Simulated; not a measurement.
Consider a periodic stack without vacuum, rock-salt HfN (1 1 1) on 4H silicon carbide (0 0 1) (film strained to the substrate, started from cuts of the bulks and a machine-learned relaxation; slabs Si8C8 and Hf4N4, which can lie off the formulas): substrate slab Si8C8, film Hf4N4, surface cells [[0, 1], [-1, 0]] and [[0, -1], [1, -1]], film strained by -3.8 and -3.8 %, outermost planes C/Si and N/Hf as cut, which need not be the usual terminations and can put a slab off its formula. Its start:

```yaml
crystal:
  lattice:
    - [3.09409, 0.00000, -0.01203]
    - [1.54704, 2.67956, 0.07222]
    - [-1.41191, 0.02760, 31.24475]
  atoms:
    - { symbol: Si, position: [0.97407, 0.08351, 0.13062] }
    - { symbol: Si, position: [0.07298, 0.08904, 0.29254] }
    - { symbol: Si, position: [0.36371, 0.41802, 0.21159] }
    - { symbol: Si, position: [0.58451, 0.74821, 0.04987] }
    - { symbol: C, position: [0.01712, 0.08834, 0.19082] }
    - { symbol: C, position: [0.90111, 0.08608, 0.02354] }
    - { symbol: C, position: [0.39432, 0.42584, 0.27210] }
    - { symbol: C, position: [0.62616, 0.75375, 0.10925] }
    - { symbol: Si, position: [0.15304, 0.05592, 0.45466] }
    - { symbol: Si, position: [0.25852, 0.95974, 0.61605] }
    - { symbol: Si, position: [0.54180, 0.33830, 0.53560] }
    - { symbol: Si, position: [0.77656, 0.75473, 0.37362] }
    - { symbol: C, position: [0.19472, 0.01488, 0.51554] }
    - { symbol: C, position: [0.09757, 0.09415, 0.35311] }
    - { symbol: C, position: [0.57924, 0.30152, 0.59662] }
    - { symbol: C, position: [0.80668, 0.73060, 0.43433] }
    - { symbol: Hf, position: [0.98721, 0.57728, 0.71045] }
    - { symbol: Hf, position: [0.39592, 0.85869, 0.79903] }
    - { symbol: Hf, position: [0.80361, 0.14010, 0.88651] }
    - { symbol: Hf, position: [0.20041, 0.43594, 0.97402] }
    - { symbol: N, position: [0.29431, 0.92803, 0.67279] }
    - { symbol: N, position: [0.69036, 0.21918, 0.75518] }
    - { symbol: N, position: [0.10321, 0.49651, 0.84341] }
    - { symbol: N, position: [0.50401, 0.78506, 0.93116] }
```

The start was prepared with a machine-learned potential, and the result is one local minimum, with the in-plane cell held and forces under 0.04 eV/Å; the film can end far from its bulk form.

Level of theory: PBE (plane waves to 420 eV, PAW). Spin–orbit coupling is left out; the runs are not spin-polarised; PBE gaps are too small against experiment. Its k-point mesh 12×12×1, Fermi–Dirac width 0.05 eV.

### Question
Predict the relaxed interface.

### Answer
* **interface area**: 8.3 Å²
* **period**: 31.21 Å
* **heights between the nearest atoms of the two slabs at the two interfaces**: 1.75 and 1.77 Å
* **Hf–Si contacts across the interfaces within 1.22 times the sum of covalent radii**: 6, mean 3.24 Å
* **C–Hf contacts across the interfaces within 1.22 times the sum of covalent radii**: 3, mean 2.52 Å
* **N–Si contacts across the interfaces within 1.22 times the sum of covalent radii**: 1, mean 1.75 Å
* **estimate of the barrier**: withheld, since the two interfaces are unlike
* **slope of the mean potential energy in the substrate**: +3.6 MV/cm × e
